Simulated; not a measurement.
**Fermi-surface data of Ti2N (P4_2/mnm)**

```xyz
6
Lattice="4.9023 0.0000 0.0000 0.0000 4.9023 0.0000 0.0000 0.0000 3.0036" Properties=species:S:1:pos:R:3 pbc="T T T"
Ti     3.9080     0.9943     1.5018
Ti     0.9943     3.9080     1.5018
Ti     1.4568     1.4568     0.0000
Ti     3.4455     3.4455     0.0000
N      2.4511     2.4511     1.5018
N      0.0000     0.0000     0.0000
```

Calculation: PBEsol, rigid bands (plane waves, PAW, scalar-relativistic). Geometry: cell and atoms relaxed with PBEsol.

```
Quantity                                                              Value
------------------------------------  -------------------------------------
density of states at the Fermi level      2.83 states/(eV·cell), both spins
bare Sommerfeld coefficient                       1.11 mJ/(mol of atoms·K²)
Drude plasma energy                            3.2 (x), 3.2 (y), 5.1 (z) eV
root-mean-square Fermi velocity                                   3.9e5 m/s
resistivity times τ                   48 (x), 48 (y), 19.1 (z) ×10⁻²² Ω·m·s
```

A metal at this level (no band gap); rigid bands, thermally averaged at 300 K, both spins. Spin-orbit coupling is left out. τ is one relaxation time for all states.

Formula and space group known from diffraction (Crystallography Open Database), not checked to be the room-temperature form: Ti2N (P4_2/mnm).
